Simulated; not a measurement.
Band offset of SrTiO3/KTaO3 (001) on KTaO3 by the potential line-up, from a (001) superlattice of 4 unit cells of SrTiO3 and 4 of KTaO3 (both in the cubic perovskite type), in-plane lattice that of KTaO3 strained by -1 %; the cell holds Sr4O24Ti4K4Ta4 (untilted, as the cell's symmetry holds it, where a distortion can lie lower). Offsets are the edge of KTaO3 less that of SrTiO3.

Values marked by level come from PBE (plane waves to 420 eV, PAW); HSE06 (plane waves to 420 eV, PAW). Geometries and values that name no level are of the first. Spin–orbit coupling is left out; the runs are not spin-polarised. Its k-point mesh 9×9×1, Fermi–Dirac width 0.05 eV. HSE06 ran on meshes of its own (5×5×5); its edges and gaps are taken over the mesh and over extra points off it, mostly where PBE has its edges.

```csv
quantity (eV),SrTiO3,KTaO3
valence edge over the bulk's mean potential (HSE06),4.675,2.803
conduction edge over the same (HSE06),7.884,6.300
```

In the superlattice the mean electrostatic potential energy in KTaO3 lies +1.542 eV against that in SrTiO3 (PBE). The planes of SrTiO3 (SrO, TiO2) are formally neutral and those of KTaO3 (KO, TaO2) charged, so the cell's two interfaces, TiO2/KO and TaO2/SrO, differ and fields can run across the layers. The line-up is a mean over both interfaces, and the offsets at either one alone can differ from those it gives.

Task: Work out the offsets.

Result: Valence: 2.803 − (4.675) + (+1.542) = -0.33 eV. Conduction: 6.300 − (7.884) + (+1.542) = -0.04 eV.
